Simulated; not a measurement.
Terminations of the (111) surface of fcc Pd, measured from the surface 'clean 1x1'. Atoms come from or go to: Ag: fcc Ag, Bi: rhombohedral Bi, Cu: fcc Cu, Ge: germanium, Mn: fcc-type Mn, layered antiferromagnet, Nb: bcc Nb, Pd: fcc Pd, Pt: fcc Pt, Rh: fcc Rh, Zn: hcp Zn. ΔE is the energy of forming the row's surface from that one (negative: more stable at these reservoirs); the vacuum level's shift is aligned on the shared bottom. No zero-point or thermal terms. These are constructed structures in small cells; real faces may alloy, dewet or reconstruct in larger ones, and not all known structures of the face are among them. Slabs of about 11 Å with all that they carry, Fermi-Dirac smearing of 0.1 eV. Bottom of the slabs: a bare face, its two planes held. Relaxed from the named starts with such symmetry as they have, on meshes of like density; energies extrapolated to zero smearing; no spin-orbit coupling, no U. Spin-polarised runs, if any, are marked in brackets, and their order is one that fits the cell; the others ran without spin. A dash marks a value that is undefined for that row (no clear gap, or no work function of a gapped slab) or was not read reliably on its mesh.

All values below come from PBE (plane waves to 420 eV, PAW).

```
surface                                                                               atoms added per 1x1  ΔE per 1x1 (eV)  shift of the vacuum level (eV)  work function (eV)
-----------------------------------------------------------------------------------  --------------------  ---------------  ------------------------------  ------------------
a layer of Zn in place of the third plane                                                    -1 Pd, +1 Zn              [?]                            0.06                5.30
a pseudomorphic layer of Ag in the host's stacking                                                  +1 Ag            -0.28                           -0.62                4.60
a pseudomorphic layer of Ge in the host's stacking                                                  +1 Ge            -0.63                           -0.71                4.50
a layer of Cu in place of the second plane                                                   +1 Cu, -1 Pd            -0.23                           -0.02                5.21
a layer of Cu in place of the third plane                                                    +1 Cu, -1 Pd              [?]                            0.01                5.25
(√3x√3)R30° surface alloy, Mn on one Pd site of the top plane [spin, 4.8 μB a cell]  +0.333 Mn, -0.333 Pd              [?]                           -0.38                4.84
(√3x√3)R30° surface alloy, Pt on one Pd site of the top plane                        -0.333 Pd, +0.333 Pt             0.00                            0.18                5.40
p(2x2) layer of Bi, one a cell, on the site that continues the host's stacking                   +0.25 Bi            -0.37                           -1.31                3.91
a pseudomorphic layer of Pt in the other hollow                                                     +1 Pt             0.00                            0.53                5.75
one row in 2 of the top plane missing                                                             -0.5 Pd             0.31                           -0.75                4.46
a pseudomorphic layer of Rh in the other hollow                                                     +1 Rh             0.54                            0.09                5.31
a layer of Nb in place of the second plane                                                   +1 Nb, -1 Pd            -0.80                           -0.97                4.24
```

Some entries are withheld; supply them.


- a layer of Zn in place of the third plane, ΔE per 1x1 (eV): -1.01
- a layer of Cu in place of the third plane, ΔE per 1x1 (eV): -0.14
- (√3x√3)R30° surface alloy, Mn on one Pd site of the top plane [spin, 4.8 μB a cell], ΔE per 1x1 (eV): -0.24
